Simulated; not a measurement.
Density of states of BeO (P6_3mc) below the valence band maximum, PBE, rigid bands; cell volume 27.5 Å³.

(energy from edge (eV), 10⁻³ states/eV/cell): (0.006, 35.2); (0.031, 96.5); (0.056, 316); (0.081, 424); (0.106, 499); (0.131, 566); (0.156, 626); (0.181, 680); (0.206, 734); (0.231, 782); (0.256, 832); (0.281, 873); (0.319, 948); (0.344, 995); (0.369, 1040); (0.394, 1080); (0.419, 1140); (0.444, 1180); (0.469, 1230); (0.494, 1280); (0.519, 1320); (0.544, 1380); (0.569, 1430); (0.594, 1490)

Question: What effective density of states at 300 K does this give (∫ g(E) exp(−E/k_BT) dE, both spins, divided by the cell's size)?

Answer: 1.1e20 cm⁻³, a density-of-states mass of 2.7 mₑ, valleys and band degeneracy included.

Spin-orbit coupling is left out. Geometry: cell and atoms relaxed with PBEsol.
